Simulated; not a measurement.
Unnamed-code run on Mn3Ge (I4mm, 4 atoms in the cell): self-consistent single point.

Level of theory: PBEsol, default PAW files made with PBE (plane waves; the unnamed code).

```
CELL_PARAMETERS angstrom
      0.00000     2.87379     2.87379
      2.87379     0.00000     2.87379
      2.87379     2.87379     0.00000
ATOMIC_POSITIONS crystal
  Mn 0.25000 0.25000 0.25000
  Mn 0.75000 0.75000 0.75000
  Mn 0.50870 0.50870 0.49130
  Ge 0.00000 0.00000 0.00000
```
Moments meant for the start (each program seeds them in its own way; μB, in the order of the atoms Mn Mn Mn Ge): 4.0 4.0 4.0 0.0.

Reference input (self-consistent single point, DFT, PBEsol, plane waves, default PAW files made with PBE): basis.ecutwfc = 420 eV; kpoints.mp_grid.grid = 8 8 8; hamiltonian.xc = pbesol; hamiltonian.pseudopotentials = {kind: paw} (the program's default PAW files); magnetization.spin_polarized = true; scf.occupations.method = fermi_dirac; scf.occupations.width = 0.1 eV. This run's input differs from it in these lines:

Unnamed-code input:
```diff
@@ -14,3 +14,3 @@
 kpoints:
-  mp_grid: { grid: [8, 8, 8] }
+  mp_grid: { grid: [13, 13, 13] }
 hamiltonian:
@@ -21,3 +21,3 @@
 scf:
-  occupations: { method: fermi_dirac, width: 0.1 }
+  occupations: { method: gaussian, width: 0.1 }
 output:
```

Output (repeated stretches shortened):

```
SCF iter   1: F=—  HF=-15864.611600 eV  |F-HF|=—  |Δ(HF+E_count)|=         —  Δρ=3.25e-1 (↑3.25e-1 ↓2.10e-1)  dr2=5.97e0  dr2_m=3.07e1  M=2.886 μB ∫|m|=3.016 μB  β_m=0.30  ethr=3.10e-3  ⟨swp⟩=5.2  Hψ=54590  notcnv=0  defer=46
Mixer restart at iter 1: flushing history
all-band conjugate gradients solve this SCF's bands
preconditioner: auto → Kerker (q_TF=auto, 2.829 Å⁻¹)
   [... lines left out ...]
SCF iter  15: F=—  HF=-15860.319251 eV  |F-HF|=—  |Δ(HF+E_count)|=   1.25e-8  Δρ=4.31e-6 (↑4.31e-6 ↓4.24e-6)  dr2=2.89e-8  dr2_m=8.65e-11  M=1.019 μB ∫|m|=4.616 μB  β_m=0.93  ethr=1.13e-11  ⟨swp⟩=2.0  Hψ=23730  notcnv=0  defer=1859
SCF iter  16: F=-15860.319251 eV  HF=-15860.319251 eV  |F-HF|=3.64e-9  |Δ(HF+E_count)|=   3.88e-9  Δρ=1.58e-6 (↑1.12e-6 ↓1.58e-6)  dr2=3.73e-9  dr2_m=2.41e-11  M=1.019 μB ∫|m|=4.616 μB  ethr=1.13e-11  ⟨swp⟩=7.2  Hψ=67337  notcnv=0
SCF 1 converged in 16 iterations: F = -15860.319251 eV  dr2 = 3.73e-9
WARN: the starting moments were not kept: 2 of 3 ended reversed and 1 kept their direction, counting a site from 0.1 μB …
Magnetization: 1.0192 μB (30.0096 up, 28.9904 down)
   [... lines left out ...]
Absolute magnetization: 4.6128 μB (∫|ρ↑−ρ↓|, with the PAW one-centre terms)
Free energy (F): -15860.319251 eV
Fermi energy:    18.433395 eV
   [... lines left out ...]
  atom   4  Ge     0.00000000     0.00000000     0.08534725
--- Stress (GPa, compression-positive) ---
       -8.188614       0.000000      -0.000000
        0.000000      -8.188614      -0.000000
       -0.000000       0.000000      -8.196760
  P = ⅓ Tr σ = -8.1913 GPa (-81.913 kbar)
  The stress holds the Pulay correction. Without it, at fixed plane waves, as pw.x and ABINIT print it: P = -8.2383 GPa
```

The run converged in 16 iterations. Against the reference run the free energy goes up by 9.7 meV/atom (an effect of the smearing: extrapolated to zero width, the energy hardly moves, from -15860.310 to -15860.313 eV per cell), the pressure moves little (-8.28 to -8.19 GPa), the largest force goes from 0.304 to 0.317 eV/Å and the size of the net moment hardly changes (0.26 to 0.25 μB/atom).

The starting cell comes from a database of computed structures (which also holds hypothetical and non-ambient phases and stackings), without a prior relaxation at this level. Its lattice was rescaled by up to half a per cent. One Mn atom was moved a little off its site on purpose, which lowers the symmetry of the cubic (Fm-3m) parent to I4mm; this is not the tetragonal or hexagonal phase of Mn3Ge. The magnetic order is the one reached from the typed start; others were not searched systematically. The program warned that two of the three Mn moments ended reversed: the start was ferromagnetic, the state reached is ferrimagnetic. With a pressure of about -8 GPa the cell is away from its equilibrium volume at this level. The unnamed code's pressure includes its estimate of the finite-basis (Pulay) stress.

Cost on one core of a shared machine: roughly 2 min.
